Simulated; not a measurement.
DFT, r2SCAN, plane waves, the program's default PAW files: TiS3 (from the phase in space group 11, mp-9920) (S6Ti2), 8 atoms, spin-polarised from a ferromagnetic start (1 μB on Ti), ending non-magnetic. Basis and mesh were picked for this test and aren't claimed converged.

```json
{
  "cell": "5.03, 3.42, 8.97 Å; 90, 96.8, 90°",
  "task": "single point",
  "k mesh": "4×6×4",
  "hamiltonian.xc": "r2scan",
  "kind_of_files": "paw",
  "scf.occupations.method": "fermi_dirac",
  "scf.occupations.width": "0.05 eV",
  "output.forces": "true",
  "magnetization.spin_polarized": "true",
  "binding of workers (--pin)": "off",
  "k-point pools (--kpoint-pools)": "1",
  "memory maximum (--max-ram)": "8GiB",
  "accuracy": "medium (default)",
  "basis.precision": "auto (default)",
  "basis.xc_grid": "4 (default)",
  "scf.eigensolver.kind": "auto (default)",
  "scf.convergence.dr2_threshold": "1e-07 (default)",
  "scf.lower_state_search": "light (default)",
  "k-points after symmetry (for each spin)": "40",
  "bands_at_the_start": "39",
  "electrons": "60",
  "plane waves at Γ": "3895",
  "cutoff (eV)": "500",
  "FFT grid": "40×25×72",
  "symmetry_operations": "4"
}
```

One run each.

All on 4 threads. Base settings, kept where nothing else is said: scf.mixing.algorithm = auto (default), scf.mixing.preconditioner = auto (default), scf.algorithm = auto (default) (scf.mixing.beta, scf.mixing.ndim, scf.mixing.q_tf, scf.mixing.beta_mag not set). The settings tried:
- scf.mixing.algorithm = anderson, scf.mixing.ndim = 1
- scf.mixing.algorithm = broyden, scf.mixing.beta = 0.3
- scf.mixing.algorithm = broyden, scf.mixing.beta = 1
- scf.mixing.algorithm = broyden, scf.mixing.preconditioner = none
- scf.mixing.algorithm = broyden, scf.mixing.preconditioner = kerker, scf.mixing.q_tf = 1.5 1/Å
- scf.mixing.preconditioner = none
- scf.mixing.preconditioner = resta
- scf.mixing.preconditioner = kerker
- scf.mixing.algorithm = broyden, scf.mixing.beta = 0.1
- scf.mixing.algorithm = anderson
- scf.mixing.algorithm = anderson, scf.mixing.ndim = 4
- scf.mixing.preconditioner = local_kerker
- scf.mixing.preconditioner = kerker_dos
- scf.mixing.algorithm = broyden, scf.mixing.preconditioner = kerker, scf.mixing.q_tf = 0.5 1/Å
- scf.mixing.algorithm = anderson, scf.mixing.ndim = 16
- scf.mixing.ndim = 4
- the base settings
- scf.mixing.algorithm = broyden, scf.mixing.beta_mag = 2
- scf.mixing.algorithm = msr1
- scf.mixing.preconditioner = ldos
- scf.mixing.algorithm = broyden, scf.mixing.beta = 0.7
- scf.mixing.algorithm = broyden, scf.mixing.beta_mag = 0.3
- scf.mixing.algorithm = broyden, scf.mixing.preconditioner = kerker
- scf.mixing.ndim = 16
- scf.mixing.algorithm = broyden
- scf.algorithm = direct_min

Predict which of these converge in the fewest SCF iterations (all cycles of the run, searches included).

Fewest SCF iterations (all cycles of the run, searches included), with those close behind: scf.mixing.algorithm = broyden, scf.mixing.beta = 1 (13); scf.mixing.algorithm = msr1 (14); scf.mixing.algorithm = broyden, scf.mixing.beta = 0.7 (14). Most among those that reach the base run's result: scf.mixing.algorithm = anderson, scf.mixing.ndim = 1 (72). All converged.

```csv
setting,"SCF iterations (all cycles of the run, searches included)",applications of H to a band,end
"scf.mixing.algorithm = broyden, scf.mixing.beta = 1",13,95867,converged
scf.mixing.algorithm = msr1,14,87483,converged
"scf.mixing.algorithm = broyden, scf.mixing.beta = 0.7",14,103108,converged
scf.mixing.preconditioner = ldos,17,117396,converged
scf.mixing.preconditioner = none,18,126155,converged
scf.mixing.preconditioner = local_kerker,18,109803,converged
scf.mixing.preconditioner = resta,18,126155,converged
"scf.mixing.algorithm = broyden, scf.mixing.preconditioner = none",18,126155,converged
"scf.mixing.algorithm = broyden, scf.mixing.preconditioner = kerker, scf.mixing.q_tf = 0.5 1/Å",18,122387,converged
"scf.mixing.algorithm = broyden, scf.mixing.preconditioner = kerker, scf.mixing.q_tf = 1.5 1/Å",18,108247,converged
scf.algorithm = direct_min,18,365798,converged
scf.mixing.preconditioner = kerker_dos,19,123838,converged
the base settings,20,112331,converged
scf.mixing.algorithm = broyden,20,112331,converged
scf.mixing.algorithm = anderson,20,120949,converged
scf.mixing.preconditioner = kerker,20,112331,converged
"scf.mixing.algorithm = broyden, scf.mixing.preconditioner = kerker",20,112331,converged
"scf.mixing.algorithm = broyden, scf.mixing.beta = 0.3",20,112331,converged
"scf.mixing.algorithm = anderson, scf.mixing.ndim = 16",20,121169,converged
scf.mixing.ndim = 16,20,112502,converged
"scf.mixing.algorithm = broyden, scf.mixing.beta_mag = 0.3",20,114160,converged
"scf.mixing.algorithm = broyden, scf.mixing.beta_mag = 2",20,112331,converged
"scf.mixing.algorithm = anderson, scf.mixing.ndim = 4",21,115989,converged
scf.mixing.ndim = 4,22,124168,converged
"scf.mixing.algorithm = broyden, scf.mixing.beta = 0.1",29,157441,converged
"scf.mixing.algorithm = anderson, scf.mixing.ndim = 1",72,306782,converged
```

An iteration's cost differs between solvers, so these counts don't give the time.

Keys are those of the program.
